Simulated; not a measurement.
Amorphous indium oxide (In40O60), 100 atoms at 6.50 g/cm³, one PBE-relaxed geometry, zone centre. Methods: PBE, scalar-relativistic without spin-orbit coupling; r2SCAN, scalar-relativistic without spin-orbit coupling. Plane waves to 420 eV (r2SCAN 500 eV). At PBE the levels at the filled edge of the gap are localised (band-tail or defect states), and the nearest spread-out levels lie 0.6 eV apart at the zone centre. These spacings are values of this one cell at the zone centre. All rungs ran without spin polarisation.

The cell was made by melting and quenching with the CHGNet potential and then relaxed with DFT. O atoms were pushed apart under 1.9 Å during the dynamics, to hinder bonds among them. The hot cell started wider than the set density and was brought back towards it in steps. It is the lowest in DFT energy of 4 quenches. It is a model cell: composition and starting density were chosen by hand, and all elements were melted together. No dispersion term was used. Its density started from a set value of 6.18 and ended at 6.50 g/cm³. The quench (nominally 180 K/ps over its main leg) was far faster than any real one, so the model tends to hold more defects than a real film. A cell of this size samples the disorder only roughly. Volume and shape were free in the relaxation.

The relaxation ran on the zone centre alone. At PBE the level gap is 0.31 eV on a 2×2×2 Γ-centred mesh, and the spacing at the zone centre alone 0.33 eV.

### Question
What zone-centre spacing does r2SCAN give, roughly?

### Answer
0.75 eV (+0.42 eV against PBE).

The highest filled and the lowest empty state spread over these numbers of atoms (participation numbers): PBE: 3.2 and 94.1; r2SCAN: 3.5 and 95.2.
